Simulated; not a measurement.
Take PbO (space group P4/nmm, No. 129; a = 3.970 Å, c = 4.705 Å) as the base. Axes: x, y, z lie along a, b, c of the conventional cell.

All numbers come from PBEsol-D3(BJ)/PAW, scalar-relativistic without spin-orbit coupling.

Before the change:

```
Property                                               Result
-----------------------------  ------------------------------
Pressure                                             0.00 GPa
Gap character                  indirect, M–Γ (79 % along) → M
Band gap                                              0.90 eV
Shortest interatomic distance                         2.309 Å
```

Modification: the cell is compressed by 3.00 % along z with no lateral relaxation; the atoms relax in the strained cell.

Task: Predict the new pressure, gap character, band gap, shortest interatomic distance and energy relative to the base.

Result: The pressure (mean of the normal stresses, compression positive) goes from zero to 0.96 GPa; the gap character remains indirect, M–Γ (79 % along) → M; the band gap drops by 0.075 eV, from 0.90 eV to 0.82 eV; the shortest interatomic distance drops by 0.003 Å to 2.306 Å; the energy increases by 1.8 meV/atom.

With Pb present, leaving out spin-orbit coupling can change the band edges. No phonon test of stability was made.
